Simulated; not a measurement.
A geometry from early in the relaxation of Si on a Al site (middle of the slab) in a 2x2 cell of the 1x1 (10-10) surface of wurtzite AlN (cut with top plane Al + N).

Host crystal: wurtzite AlN, with a band gap (PBE, scalar-relativistic without spin-orbit coupling).

```yaml
crystal:
  lattice:
    - [6.26051, 0.00000, 0.00000]
    - [0.00000, 10.03632, 0.00000]
    - [0.00000, 0.00000, 28.50000]
  atoms:
    - { symbol: Al, position: [0.25000, 0.51120, 0.35083] }
    - { symbol: Al, position: [0.25000, 0.01120, 0.35083] }
    - { symbol: Al, position: [0.75000, 0.51120, 0.35083] }
    - { symbol: Al, position: [0.75000, 0.01120, 0.35083] }
    - { symbol: N, position: [0.25000, 0.18657, 0.34316] }
    - { symbol: N, position: [0.25000, 0.68657, 0.34316] }
    - { symbol: N, position: [0.75000, 0.18657, 0.34316] }
    - { symbol: N, position: [0.75000, 0.68657, 0.34316] }
    - { symbol: Al, position: [0.00000, 0.24494, 0.37024] }
    - { symbol: Al, position: [0.00000, 0.74494, 0.37024] }
    - { symbol: Al, position: [0.50000, 0.24494, 0.37024] }
    - { symbol: Al, position: [0.50000, 0.74494, 0.37024] }
    - { symbol: N, position: [0.00000, 0.43572, 0.37292] }
    - { symbol: N, position: [0.00000, 0.93572, 0.37292] }
    - { symbol: N, position: [0.50000, 0.43572, 0.37292] }
    - { symbol: N, position: [0.50000, 0.93572, 0.37292] }
    - { symbol: Al, position: [0.00000, 0.49925, 0.43815] }
    - { symbol: Al, position: [0.00000, 0.99925, 0.43815] }
    - { symbol: Al, position: [0.50000, 0.49925, 0.43815] }
    - { symbol: Al, position: [0.50000, 0.99925, 0.43815] }
    - { symbol: N, position: [0.00000, 0.18878, 0.43675] }
    - { symbol: N, position: [0.00000, 0.68878, 0.43675] }
    - { symbol: N, position: [0.50000, 0.18878, 0.43675] }
    - { symbol: N, position: [0.50000, 0.68878, 0.43675] }
    - { symbol: Si, position: [0.25000, 0.24720, 0.46754] }
    - { symbol: Al, position: [0.25000, 0.74719, 0.46754] }
    - { symbol: Al, position: [0.75000, 0.24720, 0.46754] }
    - { symbol: Al, position: [0.75000, 0.74719, 0.46754] }
    - { symbol: N, position: [0.25000, 0.43834, 0.46832] }
    - { symbol: N, position: [0.25000, 0.93834, 0.46832] }
    - { symbol: N, position: [0.75000, 0.43834, 0.46832] }
    - { symbol: N, position: [0.75000, 0.93834, 0.46832] }
    - { symbol: Al, position: [0.25000, 0.49720, 0.53246] }
    - { symbol: Al, position: [0.25000, 0.99719, 0.53246] }
    - { symbol: Al, position: [0.75000, 0.49720, 0.53246] }
    - { symbol: Al, position: [0.75000, 0.99719, 0.53246] }
    - { symbol: N, position: [0.25000, 0.18834, 0.53168] }
    - { symbol: N, position: [0.25000, 0.68834, 0.53168] }
    - { symbol: N, position: [0.75000, 0.18834, 0.53168] }
    - { symbol: N, position: [0.75000, 0.68834, 0.53168] }
    - { symbol: Al, position: [0.00000, 0.24925, 0.56185] }
    - { symbol: Al, position: [0.00000, 0.74925, 0.56185] }
    - { symbol: Al, position: [0.50000, 0.24925, 0.56185] }
    - { symbol: Al, position: [0.50000, 0.74925, 0.56185] }
    - { symbol: N, position: [0.00000, 0.43878, 0.56325] }
    - { symbol: N, position: [0.00000, 0.93878, 0.56325] }
    - { symbol: N, position: [0.50000, 0.43878, 0.56325] }
    - { symbol: N, position: [0.50000, 0.93878, 0.56325] }
    - { symbol: Al, position: [0.00000, 0.49494, 0.62976] }
    - { symbol: Al, position: [0.00000, 0.99494, 0.62976] }
    - { symbol: Al, position: [0.50000, 0.49494, 0.62976] }
    - { symbol: Al, position: [0.50000, 0.99494, 0.62976] }
    - { symbol: N, position: [0.00000, 0.18572, 0.62708] }
    - { symbol: N, position: [0.00000, 0.68572, 0.62708] }
    - { symbol: N, position: [0.50000, 0.18572, 0.62708] }
    - { symbol: N, position: [0.50000, 0.68572, 0.62708] }
    - { symbol: Al, position: [0.25000, 0.26120, 0.64917] }
    - { symbol: Al, position: [0.25000, 0.76120, 0.64917] }
    - { symbol: Al, position: [0.75000, 0.26120, 0.64917] }
    - { symbol: Al, position: [0.75000, 0.76120, 0.64917] }
    - { symbol: N, position: [0.25000, 0.43657, 0.65684] }
    - { symbol: N, position: [0.25000, 0.93657, 0.65684] }
    - { symbol: N, position: [0.75000, 0.43657, 0.65684] }
    - { symbol: N, position: [0.75000, 0.93657, 0.65684] }
```

Slab: 64 atoms, 8.9 Å thick at the start (thin: gaps and levels are the slab's own); k 3x2x1, smearing 0.01 eV, dipole-corrected; one frame; symmetry of the start imposed; spin-polarised, no spin-orbit, no U.

Problem. Which of the free atoms feel forces over three tenths of the largest in PBE run with an electronic-structure code, and what are they? Held atoms (counted from 1): 1, 2, 3, 4, 5, 6, 7, 8, 9, 10, 11, 12, 13, 14, 15, 16.

Solution. 

```csv
atom,Fx (eV/Å),Fy,Fz
N37,0.00,0.65,-2.41
N21,1.82,0.79,1.23
N23,-1.82,0.79,1.23
N29,0.00,-2.33,0.11
Al41,-0.55,0.25,0.80
Al43,0.55,0.25,0.80
Al18,-0.01,-0.93,-0.33
Al20,0.01,-0.93,-0.33
Al17,-0.55,0.39,-0.66
Al19,0.55,0.39,-0.66
Al33,0.00,0.37,0.86
Al27,0.00,0.51,0.73
Al34,0.00,-0.82,0.21
```
